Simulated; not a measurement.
Start of a relaxation of a one-dimensional BaTe body, 2 atoms a period:

```yaml
crystal:
  lattice:
    - [11.00000, 0.00000, 0.00000]
    - [0.00000, 11.00000, 0.00000]
    - [0.00000, 0.00000, 6.40800]
  atoms:
    - { symbol: Ba, position: [0.50000, 0.50000, 0.00000] }
    - { symbol: Te, position: [0.50000, 0.50000, 0.50000] }
```

All values below come from PBE (plane waves to 420 eV, PAW). Mesh 1×1×48. No spin polarisation. It repeats along c; a and b span vacuum. A hypothetical model. Values not marked SOC lack spin–orbit coupling. Fermi–Dirac width 0.02 eV. The period is free; symmetry holds the atoms in a straight, evenly spaced chain, so zigzag or paired chains aren't tested.

What does it relax into, and how much energy is released?

The free energy falls by 0.003 eV a period.

```yaml
crystal:
  lattice:
    - [11.00000, 0.00000, 0.00000]
    - [0.00000, 11.00000, 0.00000]
    - [0.00000, 0.00000, 6.35891]
  atoms:
    - { symbol: Ba, position: [0.50000, 0.50000, 0.00000] }
    - { symbol: Te, position: [0.50000, 0.50000, 0.50000] }
```
